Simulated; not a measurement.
**Co on the Al site (Co_Al) (spinel MgAl2O4 host)**

All values below come from PBE, PAW (plane waves to 420 eV). A 1×1×1 supercell of 56 sites was used; the energies come from a 2×2×2 Γ-centred sampling of its zone. Site at the start: the Al site. Finite-size correction: monopole term and site-potential alignment. Dielectric constants: PBE linear response of the host. Finite-size and sampling errors can reach tenths of an eV here.  Spin–orbit coupling is left out, and no Hubbard U is applied to the open shells. Each state is the lowest found from its start.

```csv
charge,moment (μB),point group,largest move off a lattice site (Å),image correction with alignment (eV),above the lowest spin state (eV)
+1,1.0,D3d,0.03,0.40,0.00
+1,1.0,D3d,0.03,0.40,0.00
0,not spin-polarised,D3d,0.02,0.00,0.00
0,0.0,D3d,0.02,0.00,0.00
−1,1.0,C2h,0.24,0.12,0.00
−1,1.0,C2h,0.24,0.12,0.00
−2,2.0,D3d,0.26,0.73,0.00
−2*,not spin-polarised,–,0.22,–,1.26
```

* This state is unsettled: its energy is only rough, and no level is taken from it.

Point groups are those of the whole cell at tolerances of 0.03 and 0.1 Å ("near" where only the looser one holds); none is given for unsettled states.

Starting moments that weren't kept: charge +1 began with 5 μB and ended with 1.0; charge 0 began with 4 μB and ended with 0.0; charge −1 began with 3 μB and ended with 1.0. The high-spin states of these charges were thus not compared, and the levels below rest on the low-spin ones.

Transition levels above the valence-band maximum: ε(+1/0) = 0.88 eV; ε(0/−1) = 3.71 eV; ε(−1/−2) = 4.81 eV. On the lower envelope of the bound states, inside the gap: (+1/0) at 0.88 eV; (0/−1) at 3.71 eV; (−1/−2) at 4.81 eV.

Flagged in the runs: a doubtful potential alignment, a host whose relaxation on this sampling wasn't shown to rest.

All states together cost roughly 2.2 core-hours.
